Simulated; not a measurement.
**Sn: energy against strain**

Sn (diamond, Fd-3m, 36.862 Å³/atom at rest) under an equal strain ε in the (111) plane with the normal axis free, as in a coherent film. PBE in a plane-wave DFT program (PAW, default set), 420 eV, 15×15×15 Γ-centred mesh, Fermi-Dirac smearing 0.10 eV; ions are relaxed within the symmetry of each cell.

Here s stands for strain and y for E less E0.

| strain (%) | E less E0 (meV/atom) |
|---|---|
| -2.50 | ? |
| -1.25 | 2.77 |
| -0.83 | 1.18 |
| -0.42 | 0.27 |
| 0.00 | 0.00 |
| 0.42 | 0.37 |
| 0.83 | 1.33 |
| 1.25 | 2.92 |

Fit y against s with a parabola, and predict the withheld value at s = -2.50.

Least squares gives y = 0.000 + 0.0729·s + 1.8213·s². Residuals (row less fit): 0.015, -0.014, -0.021, 0.000, 0.018, 0.015, -0.017; standard error 0.021 (degrees of freedom: 4). Twice the quadratic coefficient over the volume, 2 × 1.8213 meV × 10⁴ × 0.1602 / 36.862 Å³, is twice the biaxial elastic modulus of this plane = 158 ± 1.1 GPa. At the withheld row, y = 0.000 + 0.0729 × (-2.50) + 1.8213 × (-2.50)² = 11.201 meV/atom. The calculation gives 11.72 meV/atom, 0.519 meV/atom above the prediction (4.4 % of the range of y in the table). The row lies outside the fitted rows, so this is an extrapolation. From the scatter of the fitted rows alone, a prediction at this place has a standard error of 0.079 meV/atom, so the miss is 6.6 times that.

One order more, fitted to all 13 runs of the series, follows each within 0.01, so the miss is the next term of a smooth law. This level leaves no gap over 0.05 eV at strain -2.50, -1.25, -0.83, -0.42, 0.00, 0.42, 0.83, 1.25, where the mesh may be coarse. Sn is here grey tin, stable below 13 °C. Rows are the converged runs of the series near zero and its far end; series whose fitted rows scatter by over a few per cent of the range, as at a crossing or softening among them, aren't shown in this form. Most that stay on the fit to the last digits aren't either.
